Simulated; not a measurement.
A set of cells, compared by their number of C neighbours of Al.

Cell A: a slab of Si3N4 (P6₃/m) cut along (1 0 -1 0), 100 atoms, rectangular cell of 7.62 × 8.73 Å (66.5 Å²), symmetry P1 within 0.02 Å, 16.0 Å thick under 16 Å of vacuum, in-plane vectors held at the crystal's; planes from bottom to top: H6N3 | Si3H3 | N9 | Si6 | N6 | Si6 | N9 | Si3 × 2 | Si6N9 | H11N6 | C2H4Al | CH2 | H, its two faces unlike (dipole correction applied); added, foreign or displaced atoms, above the top plane and below the bottom plane and within the planes: NH2 bound through N to 1 Si at 1.72 Å; ten times H bound to 1 N at 1.02 Å; NH2 bound through N to 1 Si at 1.74 Å; H bound to 1 N at 1.04 Å; H bound to 1 N at 1.03 Å; NH2 bound through N to 1 Si at 1.75 Å and others; spin state with PBE: run without spin, k-point mesh 3×3×1.
```
CELL_PARAMETERS angstrom
      7.61935     0.00000     0.00000
      0.00000     8.73368     0.00000
      0.00000     0.00000    32.18859
ATOMIC_POSITIONS crystal
  Si 0.29782 0.24840 0.43803
  Si 0.16479 0.08083 0.57123
  Si 0.27326 0.08175 0.35449
  Si 0.95171 0.24294 0.31703
  Si 0.66827 0.07687 0.36614
  Si 0.69192 0.24501 0.44966
  Si 0.77135 0.07949 0.56048
  Si 0.00973 0.07992 0.48617
  Si 0.45247 0.24686 0.52340
  N  0.29115 0.41482 0.40814
  N  0.11555 0.24725 0.47072
  N  0.48130 0.24693 0.46996
  N  0.98149 0.07952 0.53969
  N  0.16419 0.24719 0.60029
  N  0.34711 0.07970 0.53885
  N  0.48437 0.07941 0.33468
  N  0.16375 0.24660 0.33859
  N  0.84998 0.07444 0.33332
  N  0.94531 0.24142 0.26347
  N  0.67285 0.24303 0.39581
  N  0.80107 0.07871 0.46426
  N  0.80343 0.08953 0.61369
  N  0.65791 0.24642 0.54695
  H  0.24101 0.24753 0.62629
  H  0.49736 0.00580 0.31029
  H  0.00801 0.33156 0.24978
  H  0.97475 0.14012 0.24979
  H  0.69472 0.07830 0.63179
  H  0.90255 0.02519 0.62561
  Si 0.29786 0.58091 0.43796
  Si 0.16316 0.41323 0.57118
  Si 0.27182 0.41292 0.35405
  Si 0.95561 0.57574 0.31806
  Si 0.66769 0.41038 0.36624
  Si 0.69178 0.57854 0.44969
  Si 0.76667 0.41412 0.56082
  Si 0.00853 0.41348 0.48645
  Si 0.45217 0.58037 0.52338
  N  0.29182 0.74786 0.40838
  N  0.11552 0.58000 0.47063
  N  0.48111 0.58032 0.46994
  N  0.97785 0.41390 0.54000
  N  0.16367 0.57923 0.60031
  N  0.34566 0.41353 0.53856
  N  0.48384 0.41232 0.33460
  N  0.16612 0.58096 0.33886
  N  0.85005 0.41014 0.33393
  N  0.97543 0.56089 0.26438
  N  0.67242 0.57675 0.39585
  N  0.80039 0.41194 0.46430
  N  0.79124 0.41212 0.61600
  N  0.65778 0.58107 0.54677
  H  0.24217 0.57913 0.62602
  H  0.49832 0.34188 0.30957
  H  0.02032 0.66156 0.25212
  H  0.85965 0.53357 0.25026
  H  0.85125 0.30738 0.62220
  H  0.87667 0.50054 0.62279
  Si 0.29800 0.91480 0.43776
  Si 0.16429 0.74594 0.57120
  Si 0.27466 0.74627 0.35452
  Si 0.95943 0.90910 0.31900
  Si 0.66827 0.74402 0.36625
  Si 0.69197 0.91181 0.44975
  Si 0.77162 0.74748 0.56056
  Si 0.00975 0.74700 0.48610
  Si 0.45338 0.91352 0.52307
  N  0.29142 0.08233 0.40837
  N  0.11571 0.91369 0.47028
  N  0.48091 0.91368 0.46967
  N  0.98149 0.74818 0.53957
  N  0.16467 0.91336 0.60110
  N  0.34691 0.74737 0.53889
  N  0.48526 0.74524 0.33429
  N  0.16855 0.91370 0.33963
  N  0.85015 0.74383 0.33350
  N  0.00042 0.89632 0.26576
  N  0.67257 0.91002 0.39588
  N  0.80106 0.74518 0.46420
  N  0.80521 0.73705 0.61334
  N  0.66029 0.91355 0.54530
  H  0.25208 0.91304 0.62524
  H  0.49733 0.66499 0.31140
  H  0.11493 0.93981 0.25482
  H  0.90174 0.90520 0.24466
  H  0.69879 0.73654 0.63236
  H  0.90427 0.79939 0.62595
  Al 0.63419 0.42495 0.66736
  C  0.48620 0.61641 0.66754
  H  0.46099 0.66821 0.63692
  H  0.35775 0.59373 0.68216
  H  0.54710 0.70581 0.68697
  C  0.82511 0.43189 0.70935
  H  0.77420 0.43819 0.74132
  H  0.91055 0.33011 0.70804
  H  0.91090 0.53250 0.70522
  C  0.48937 0.23273 0.66880
  H  0.46807 0.18174 0.63791
  H  0.55296 0.14464 0.68816
  H  0.35964 0.25227 0.68306
```

Cell B: a slab of Si3N4 (P6₃/m) cut along (1 0 -1 0), 100 atoms, rectangular cell of 7.62 × 8.73 Å (66.5 Å²), symmetry P1 within 0.02 Å, 15.3 Å thick under 16 Å of vacuum, in-plane vectors held at the crystal's; planes from bottom to top: H6N3 | Si3H3 | N9 | Si6 | N6 | Si6 | N9 | Si3 × 2 | Si6N9 | H8N6 | AlH | CH2 | C2H4 | H3, its two faces unlike (dipole correction applied); added, foreign or displaced atoms, above the top plane and below the bottom plane and within the planes: NH2 bound through N to 1 Si at 1.72 Å; eight times H bound to 1 N at 1.02 Å; H bound to 1 N at 1.04 Å; two times H bound to 1 N at 1.03 Å; NH2 bound through N to 1 Si at 1.74 Å; NH2 bound through N to 1 Si at 1.75 Å and others; spin state with PBE: run without spin, k-point mesh 3×3×1.
```
CELL_PARAMETERS angstrom
      7.61935     0.00000     0.00000
      0.00000     8.73368     0.00000
      0.00000     0.00000    31.62691
ATOMIC_POSITIONS crystal
  Si 0.32060 0.26676 0.44412
  Si 0.18919 0.09818 0.57918
  Si 0.29524 0.09998 0.35910
  Si 0.97377 0.26116 0.32092
  Si 0.69033 0.09509 0.37085
  Si 0.71470 0.26342 0.45585
  Si 0.79330 0.09689 0.56730
  Si 0.03264 0.09861 0.49284
  Si 0.47604 0.26464 0.53107
  N  0.31329 0.43307 0.41368
  N  0.13838 0.26576 0.47737
  N  0.50419 0.26508 0.47663
  N  0.00451 0.09842 0.54750
  N  0.18745 0.26288 0.60915
  N  0.37081 0.09667 0.54644
  N  0.50628 0.09757 0.33889
  N  0.18573 0.26482 0.34292
  N  0.87200 0.09264 0.33745
  N  0.96743 0.25943 0.26642
  N  0.69489 0.26113 0.40107
  N  0.82369 0.09686 0.47077
  N  0.81598 0.08371 0.62409
  N  0.68142 0.26337 0.55497
  H  0.26719 0.26249 0.63516
  H  0.51900 0.02349 0.31416
  H  0.03041 0.34909 0.25236
  H  0.99480 0.15779 0.25246
  H  0.74998 0.98476 0.63290
  H  0.94423 0.05676 0.63120
  Si 0.31994 0.59922 0.44401
  Si 0.18490 0.42988 0.57968
  Si 0.29390 0.43113 0.35864
  Si 0.97782 0.59388 0.32197
  Si 0.68984 0.42869 0.37103
  Si 0.71425 0.59651 0.45604
  Si 0.79214 0.43025 0.57101
  Si 0.03093 0.43206 0.49349
  Si 0.47588 0.59688 0.53093
  N  0.31377 0.76616 0.41389
  N  0.13810 0.59859 0.47740
  N  0.50315 0.59810 0.47647
  N  0.00141 0.43267 0.54782
  N  0.18762 0.59696 0.60988
  N  0.36888 0.43067 0.54681
  N  0.50592 0.43051 0.33885
  N  0.18824 0.59918 0.34317
  N  0.87212 0.42840 0.33812
  N  0.99811 0.57867 0.26735
  N  0.69461 0.59507 0.40118
  N  0.82368 0.42998 0.47051
  N  0.80972 0.42373 0.62467
  N  0.68268 0.59645 0.55349
  H  0.27466 0.59667 0.63446
  H  0.52048 0.36032 0.31332
  H  0.04367 0.67900 0.25483
  H  0.88238 0.55163 0.25292
  H  0.91772 0.48190 0.63520
  Si 0.32031 0.93286 0.44383
  Si 0.18693 0.76339 0.57969
  Si 0.29673 0.76453 0.35907
  Si 0.98151 0.92726 0.32289
  Si 0.69046 0.76212 0.37100
  Si 0.71477 0.92979 0.45590
  Si 0.79119 0.76248 0.56862
  Si 0.03196 0.76507 0.49326
  Si 0.47604 0.93022 0.53045
  N  0.31361 0.10049 0.41397
  N  0.13847 0.93179 0.47719
  N  0.50365 0.93122 0.47618
  N  0.00312 0.76637 0.54792
  N  0.18659 0.93130 0.60994
  N  0.37007 0.76429 0.54692
  N  0.50735 0.76357 0.33850
  N  0.19051 0.93197 0.34395
  N  0.87220 0.76198 0.33761
  N  0.02261 0.91442 0.26871
  N  0.69504 0.92824 0.40111
  N  0.82386 0.76342 0.47069
  N  0.79609 0.76160 0.62378
  N  0.68389 0.93071 0.55285
  H  0.27436 0.93252 0.63441
  H  0.51943 0.68371 0.31511
  H  0.13653 0.95873 0.25748
  H  0.92383 0.92207 0.24723
  H  0.75534 0.65679 0.63471
  H  0.91386 0.78458 0.63771
  Al 0.76228 0.26245 0.66137
  C  0.51445 0.22274 0.67829
  H  0.43164 0.32606 0.67906
  H  0.50787 0.17314 0.71025
  H  0.45314 0.13848 0.65697
  C  0.93272 0.25738 0.70863
  H  0.91957 0.15285 0.72790
  H  0.91183 0.35389 0.73053
  H  0.07054 0.26358 0.69834
  C  0.44265 0.68454 0.70264
  H  0.53642 0.77149 0.71316
  H  0.41700 0.60331 0.72825
  H  0.31920 0.74058 0.69379
  H  0.49917 0.62328 0.67561
```

Plane-wave PAW calculations with the program, its default PAW set. Each column's cells are at rest at that level; cells on a host keep its relaxed lattice. No structure search was made; lower ones may exist. Larger cells are relaxed from a start prepared with the learned potential CHGNet, on a coarser mesh till forces fall under 0.03 eV/Å, which some starts already meet. The meshes named are those of the closing points. Atoms count as bonded under 1.18 times the sum of their covalent radii (1.35 for H and a metal); two metal atoms count in their first shell alone, and not where both have two or more other neighbours (but for close pairs of Ga, In, Hg or Tl). Mixed cases give the mean and the count of atoms with each number.

Values:

```
cell  PBE+D3(BJ)
----  ----------
A              3
B              2
```

With PBE+D3(BJ) the value of A exceeds that of B by 1.
